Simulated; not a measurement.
Start from Te (space group P3_121, No. 152; a = 4.521 Å, c = 5.955 Å; made of chains).

(Cell as relaxed with PBE.)

Levels (PAW, earlier PAW set): PBE (420 eV, spin-orbit coupling left out); PBEsol (420 eV, spin-orbit coupling left out).

Each level relaxes its own structure.

```
base                        PBE      PBEsol
-------------------  ----------  ----------
volume per atom        35.14 Å³    32.04 Å³
lattice parameter a  8.544 bohr  8.158 bohr
band gap                0.23 eV     0.01 eV
```

It is then changed as follows: full substitution Te → Pd, then cell and atoms are relaxed.

| quantity | PBE | PBEsol |
|---|---|---|
| shortest interatomic distance | 5.268 bohr | ? |
| band gap | zero | ? |

**Question.** Given the PBE results, estimate those of PBEsol.

**Answer.** 
- shortest interatomic distance, PBEsol: 5.179 bohr
- band gap, PBEsol: zero

PBE's shortest interatomic distance lies 0.0896 bohr above PBEsol's (1.7 %); the two agree on the band gap. Neither level is exact; PBEsol is the comparison here, not a measurement.

Spin-orbit coupling, missing from the scalar runs, can matter with Te. Whether these cells are dynamically stable was not tested. The final runs are not spin-polarised. Pd (to Fm-3m) left the chain structure on relaxing and became face-centred cubic. No dispersion term is included, though Te is made of chains, so the spacings between them can be off. The small gap of Te can change with the level of theory.
